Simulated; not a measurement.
Take BeSe in the zinc blende structure (space group F-43m, No. 216) as the base.

```xyz
2
Lattice="0.0000 2.5810 2.5810 2.5810 0.0000 2.5810 2.5810 2.5810 0.0000" Properties=species:S:1:pos:R:3 pbc="T T T"
Se     1.2905     1.2905     1.2905
Be     0.0000     0.0000     0.0000
```

Cartesian axes are those of the cell as printed.

Computed with r2SCAN, no SOC.

Before the change:

```
Property                         Value
-----------------------------  -------
Band gap                       3.12 eV
Shortest interatomic distance  2.235 Å
```

The change: biaxial strain +4.20 %, plane normal [111], relaxed out of plane (Cartesian); in-plane vectors clamped, the third vector and the atoms free.

Task: What does the calculation give for the band gap, out-of-plane strain, in-plane stress and shortest interatomic distance after the change?

Result: The band gap decreases by 0.12 eV (3.12 eV → 3.00 eV); the out-of-plane strain amounts to -1.51 %; the mean in-plane stress (compression positive) is -6.8 GPa; the shortest interatomic distance decreases by 0.005 Å (2.235 Å → 2.230 Å).

No phonon test of stability was made.
